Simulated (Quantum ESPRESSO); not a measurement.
**Relaxation of cell and atoms of BeO (P6_3mc, 12 atoms in the cell) at several settings**

```xyz
12
Lattice="2.7837 0.0000 0.0000 -1.3919 2.4108 0.0000 0.0000 0.0000 13.6597" Properties=species:S:1:pos:R:3 pbc="T T T"
Be     0.0000     0.0000     0.0000
Be     0.0000     0.0000     6.8299
Be     1.3919     0.8036    11.3820
Be     0.0000     1.6072     4.5521
Be     1.3919     0.8036     2.2743
Be     0.0000     1.6072     9.1042
O      0.0000     0.0000    11.9468
O      0.0000     0.0000     5.1169
O      1.3919     0.8036     9.6690
O      0.0000     1.6072     2.8392
O      1.3919     0.8036     0.5669
O      0.0000     1.6072     7.3967
```

Base: PBE, GBRV 1.5 ultrasoft (PBE) pseudopotentials run with Quantum ESPRESSO 7.5. Its settings: ecutwfc = 40 Ry; ecutrho = 200 Ry; occupations = smearing; smearing = marzari-vanderbilt; degauss = 0.0036749 Ry; potentials = {Be: be_pbe_v1.4.uspp.F.UPF, O: o_pbe_v1.2.uspp.F.UPF}; K_POINTS = automatic 7 7 2 0 0 0; conv_thr = 1e-09 Ry. Starting volume 7.64 Å³ per atom.

Each line gives the change from the base single point and the result:

- calculation: scf → vc-relax; tprnfor: true → default; tstress: true → default; ecutwfc: 40 Ry → 24 Ry; ecutrho: 200 Ry → 120 Ry: pressure -52.88 GPa; largest force (vector length) 0.215 eV/Å; final cell a = b = 2.5905 Å, c = 12.6848 Å, α = β = 90.00°, γ = 120.00°; final volume per atom 6.14 Å³; relaxation steps 6; free energy against the base single point 824.2 meV/atom. This cell is not an equilibrium one: 24 Ry is far too low a cutoff here, and the false stress of the small basis shrinks the cell. The pressure, force and energy are from a last run with the plane waves reset for the final cell, and the energy difference comes mostly from the smaller basis.
- calculation: scf → vc-relax; tprnfor: true → default; tstress: true → default; pseudopotentials: {Be: be_pbe_v1.4.uspp.F.UPF, O: o_pbe_v1.2.uspp.F.UPF} → {Be: be_lda_v1.4.uspp.F.UPF, O: o_lda_v1.2.uspp.F.UPF} [DFT, LDA (PZ), plane waves, GBRV 1.5 ultrasoft (LDA) pseudopotentials]: pressure -0.22 GPa; largest force (vector length) 0.022 eV/Å; final cell a = 2.663 Å, b = 2.663 Å, c = 13.027 Å, α = 90.00°, β = 90.00°, γ = 120.00°; final volume per atom 6.67 Å³; relaxation steps 3.
- calculation: scf → vc-relax; tprnfor: true → default; tstress: true → default; vdw_corr: default → grimme-d3; dftd3_version: default → 4; dftd3_threebody: default → false [DFT, PBE-D3(BJ), plane waves, GBRV 1.5 ultrasoft (PBE) pseudopotentials]: pressure -0.20 GPa; largest force (vector length) 0.023 eV/Å; final cell a = 2.689 Å, b = 2.689 Å, c = 13.152 Å, α = 90.00°, β = 90.00°, γ = 120.00°; final volume per atom 6.86 Å³; relaxation steps 3.

The starting cell was generated: these elements placed on a structure prototype, without a prior relaxation; it need not be a known phase or ordering of this composition. Its lattice was rescaled by a random factor within 2.5 % of one.
